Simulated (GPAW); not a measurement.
One base run on H₄BrN (P-43m, 6 atoms in the cell) and variants with one or more settings moved

H4BrN is taken in the cubic space group P-43m (No. 215), Pearson symbol cP6. Conventional cell: a = 4.000 Å, b = 4.000 Å, c = 4.000 Å, α = 90.00°, β = 90.00°, γ = 90.00°. N on 1a has 4 H at 1.025 Å (tetrahedral). Br on 1b is coordinated by no neighbour by this rule. H on 4e has 1 N at 1.025 Å. (Neighbours: up to the widest gap in distance over summed covalent radii, below 1.35, at either atom.)

Base run A: PBEsol, GPAW PAW datasets PBEsol (made by gpaw-setup) run with GPAW, self-consistent single point.

Its settings: mode = pw; ecut = 900 eV; xc = PBEsol; kpts = 6 6 6; mesh shift (steps) = 0 0 0; occupations.name = fermi-dirac; occupations.width = 0.05 eV; nbands = -12; convergence.forces = 0.001 eV/Å; symmetry.symmorphic = false; symmetry.tolerance = 0.0005; maxiter = 150.

The starting cell comes from a database of published, mostly measured structures (it also holds non-ambient and calculated ones), without a prior relaxation at this level.

ΔF is the free energy per atom less that of run A. Absolute energies have different zeros for different potentials, functionals, Hubbard and dispersion terms and are not compared across them.

Run A gave: largest force (eV/Å) 0.834; k-points 20; valence electrons 16.

Runs:
- B: nbands: -12 → -6; convergence.bands: default → -4
- C: kpts: 6 6 6 → 7 7 7; nbands: -12 → -6; convergence.bands: default → -4
- D: 1 x 1 x 2 supercell, mesh divided to match; kpts: 6 6 6 → 6 6 3; nbands: -12 → -18
- E: kpts: 6 6 6 → 3 3 3; kpts_shift: 0 0 0 → 0.5 0.5 0.5; nbands: -12 → -6; convergence.bands: default → -4
- F: ecut: 900 eV → 810 eV; nbands: -12 → -6; convergence.bands: default → -4
- G: nbands: -12 → -2
- H: nbands: -12 → -6; convergence.forces: 0.001 eV/Å → default; convergence.energy: default → 6e-12 eV/electron; convergence.density: default → 1e-07 e/electron; convergence.eigenstates: default → 6e-16; convergence.bands: default → -4
- I: lattice scaled by 0.97; ecut: 900 eV → 540 eV
- J: mode: pw → lcao; ecut: 900 eV → default; nbands: -12 → default; h: default → 0.18 Å; basis: default → dzp [PBEsol, LCAO dzp]
- K: nbands: -12 → -6; convergence.bands: default → -4; mixer.backend: default → fft
- L: nbands: -12 → -6; convergence.bands: default → CBM+1.0

Question: What does run J change against A?

Answer: The free energy goes up by 148 meV/atom and the largest force goes from 0.834 to 1.367 eV/Å.

Question: What does run F change against A?

Answer: The free energy rises by 1.3 meV/atom and the largest force moves little (0.834 to 0.833 eV/Å).

```json
[
 {"run": "A", "ΔF (meV/atom)": "0.00", "largest force (eV/Å)": "0.834", "k-points": "20", "valence electrons": "16"},
 {"run": "B", "ΔF (meV/atom)": "0.00", "largest force (eV/Å)": "0.833", "k-points": "20", "valence electrons": "16"},
 {"run": "C", "ΔF (meV/atom)": "-0.01", "largest force (eV/Å)": "0.833", "k-points": "20", "valence electrons": "16"},
 {"run": "D", "ΔF (meV/atom)": "0.00", "largest force (eV/Å)": "0.834", "k-points": "20", "valence electrons": "32"},
 {"run": "E", "ΔF (meV/atom)": "-4.0", "largest force (eV/Å)": "0.825", "k-points": "4", "valence electrons": "16"},
 {"run": "F", "ΔF (meV/atom)": "1.30", "largest force (eV/Å)": "0.833", "k-points": "20", "valence electrons": "16"},
 {"run": "G", "ΔF (meV/atom)": "0.00", "largest force (eV/Å)": "0.834", "k-points": "20", "valence electrons": "16"},
 {"run": "H", "ΔF (meV/atom)": "0.00", "largest force (eV/Å)": "0.834", "k-points": "20", "valence electrons": "16"},
 {"run": "I", "ΔF (meV/atom)": "100.9", "largest force (eV/Å)": "2.255", "k-points": "20", "valence electrons": "16"},
 {"run": "J", "ΔF (meV/atom)": "148.2", "largest force (eV/Å)": "1.367", "k-points": "20", "valence electrons": "16"},
 {"run": "K", "ΔF (meV/atom)": "0.00", "largest force (eV/Å)": "0.835", "k-points": "20", "valence electrons": "16"},
 {"run": "L", "ΔF (meV/atom)": "0.00", "largest force (eV/Å)": "0.833", "k-points": "20", "valence electrons": "16"}
]
```
